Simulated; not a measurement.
# By hand: formation energy of Ti2C3 (Fm-3) from the elements

Subject: the formation energy of Ti2C3 (Fm-3) from the elements. Reaction: 3 C (graphite) + 2 Ti (hcp) → Ti2C3 (Fm-3). A negative value means that the right-hand side lies lower. The value is per atom of the solid.

Ti2C3 (Fm-3), 20 atoms in the cell; this is a structure built by hand that this text hasn't matched to a measured one; spin state with PBE: run without spin. Conventional cell: a = b = c = 10.358 Å, α = β = γ = 90.00°.

Setting: static, neutral cells (PAW) whose structures rest at the PBE+D3(BJ) level. The program runs with its default PAW set. Other levels take these structures. The lattices are those relaxed with PBE+D3(BJ), so at other levels the solids can be strained, which adds to the spread. Larger cells are relaxed from a start prepared with the learned potential CHGNet, on a coarser mesh till forces fall under 0.03 eV/Å, which some starts already meet. A dispersion term (D3(BJ), or D4 for r2SCAN) was computed beside these levels and is taken off wherever the name lacks it.

Total energies of the cells in eV, at zero smearing width. They compare only within one column; the weights balance every element.

```csv
cell,atoms,weight,r2SCAN,RPBE
Ti2C3 (Fm-3),20,+1,-23041.33101,-23044.83729
C (graphite),4,−3,-1006.66207,-1008.87576
Ti (hcp),2,−4,-5008.70978,-5007.99807
```

r2SCAN: (-23041.33101) − 3 × (-1006.66207) − 4 × (-5008.70978) = 13.494 eV; dividing by 20 atoms gives 0.67 eV/atom.

RPBE: (-23044.83729) − 3 × (-1008.87576) − 4 × (-5007.99807) = 13.782 eV; dividing by 20 atoms gives 0.69 eV/atom.

What follows from the r2SCAN value: A formula unit of Ti2C3 has 5 atoms, so it forms with 0.6747 × 5 = 3.373 eV, or 325.4 kJ/mol at 96.485 kJ/mol per eV.
